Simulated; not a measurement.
## What tensor shear ε_xy = +0.97 % does to Ba

The parent structure is Ba in the bcc (W type) structure (space group Im-3m, No. 229; a = 5.0241 Å; relaxed with 0.1 eV smearing). Axes: x, y, z lie along the cube axes.

Modification: a pure shear with ε_xy = ε_yx = 0.0097, atoms relaxed at fixed cell.

The values are results of PBE (PAW, spin-orbit coupling left out), not measurements. k-mesh 19×19×19 (Γ-centred); smearing 0.1 eV (Fermi–Dirac).

```csv
quantity,base,changed,shift
volume per atom,63.41 Å³,63.40 Å³,-0.01 Å³
space group,Im-3m (No. 229),Fmmm (No. 69),–
shortest interatomic distance,4.351 Å,4.323 Å,-0.028 Å
energy relative to the base (free energy F),0 meV/atom,+0.8 meV/atom,+0.8 meV/atom
band gap,zero,zero,–
"stress (xx, yy, zz, yz, xz, xy; compression positive)",–,"(0.0, 0.0, 0.0, 0.0, 0.0, -0.2) GPa",–
```

Final structure:

```yaml
crystal:
  lattice:
    - [-2.48770, 2.48770, 2.51207]
    - [2.48770, -2.48770, 2.51207]
    - [2.53643, 2.53643, -2.51207]
  atoms:
    - { symbol: Ba, position: [0.00000, 0.00000, 0.00000] }
```

The cells carry an imposed strain or load. Stability against distortions was not tested. The base started in Cmcm and relaxed to Im-3m at this level.
